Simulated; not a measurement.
HF on the 1x1 (0001) surface of hcp Ru, one in a 2x2 cell, energies for each (25.7 Å²). Energies are against HF(g), without zero-point or thermal terms; each row is named by its start. No converged result for: 1 more start.

All values below come from PBE with D3(BJ) dispersion (plane waves to 420 eV, PAW).

Slab: 18 atoms, 6.3 Å thick at the start under the adsorbate (thin: gaps and levels are the slab's own); k 6x6x1, smearing 0.1 eV, dipole-corrected; 8 atoms held, the rest relaxed; each run with such symmetry as its start has; no spin, no spin-orbit, no U.

A negative adsorption energy means that the adsorbate is more stable on the surface than in its reference. Starts that drift may end in the same place. Heights count from the host atoms within 0.3 Å of the top one.

```json
[
 {"starting site": "top Ru", "E_ads (eV)": "-0.28", "height (Å)": "2.55", "nearest host atom (Å)": "Ru 2.57", "bonded to": "none within bonding distance", "Δ work function (eV)": "0.42", "lateral drift (Å)": "0.4"},
 {"starting site": "hollow Ru-Ru-Ru", "E_ads (eV)": "-0.28", "height (Å)": "2.56", "nearest host atom (Å)": "Ru 2.58", "bonded to": "none within bonding distance", "Δ work function (eV)": "0.45", "lateral drift (Å)": "1.2"},
 {"starting site": "hollow Ru-Ru-Ru over Ru at depth 2.1 Å", "E_ads (eV)": "-0.28", "height (Å)": "2.55", "nearest host atom (Å)": "Ru 2.57", "bonded to": "none within bonding distance", "Δ work function (eV)": "0.43", "lateral drift (Å)": "1.2"}
]
```
